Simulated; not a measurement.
Starting structure for F on monolayer 1H MoS2, one in a 3x3 cell, started at the site 'over Mo at depth 1.6 Å'.

```
CELL_PARAMETERS angstrom
      9.55396     0.00000     0.00000
     -4.77698     8.27397     0.00000
      0.00000     0.00000    22.50000
ATOMIC_POSITIONS crystal
  Mo 0.11111 0.22222 0.50000
  Mo 0.11111 0.55556 0.50000
  Mo 0.11111 0.88889 0.50000
  Mo 0.44444 0.22222 0.50000
  Mo 0.44444 0.55556 0.50000
  Mo 0.44444 0.88889 0.50000
  Mo 0.77778 0.22222 0.50000
  Mo 0.77778 0.55556 0.50000
  Mo 0.77778 0.88889 0.50000
  S  0.22222 0.11111 0.56945
  S  0.22222 0.44444 0.56945
  S  0.22222 0.77778 0.56945
  S  0.55556 0.11111 0.56945
  S  0.55556 0.44444 0.56945
  S  0.55556 0.77778 0.56945
  S  0.88889 0.11111 0.56945
  S  0.88889 0.44444 0.56945
  S  0.88889 0.77778 0.56945
  S  0.22222 0.11111 0.43055
  S  0.22222 0.44444 0.43055
  S  0.22222 0.77778 0.43055
  S  0.55556 0.11111 0.43055
  S  0.55556 0.44444 0.43055
  S  0.55556 0.77778 0.43055
  S  0.88889 0.11111 0.43055
  S  0.88889 0.44444 0.43055
  S  0.88889 0.77778 0.43055
  F  0.11111 0.22222 0.60412
```

Calculation: PBE (plane waves to 420 eV, PAW).

Slab: 28 atoms; k 2x2x1, smearing 0.01 eV, dipole-corrected; 1 atoms held, the rest relaxed; no symmetry held; spin-polarised, no spin-orbit, no U, no dispersion correction. Held atoms (counted from 1): 5.

Which atoms move most when this structure relaxes, how far, and what energy is gained?

the energy falls by 3.20 eV. At the end it is bonded to S. In PBE it is, or lies within 0.03 eV of, the lowest of the starts that converged. Moves over a fifth of the largest (Å, atoms counted from 1):

| atom | Δx | Δy | Δz |
|---|---|---|---|
| F28 | -1.13 | -1.21 | 0.96 |

Path of the relaxation:

| step | E − E_final (eV) | largest force component (eV/Å) |
|---|---|---|
| 1 | 3.201 | 4.910 |
| 3 | 1.324 | 1.084 |
| 6 | 0.749 | 0.404 |
| 8 | 0.604 | 0.449 |
| 10 | 0.362 | 0.585 |
| 12 | 0.079 | 0.287 |
| 15 | 0.003 | 0.034 |
| 18 | 0.000 | 0.006 |
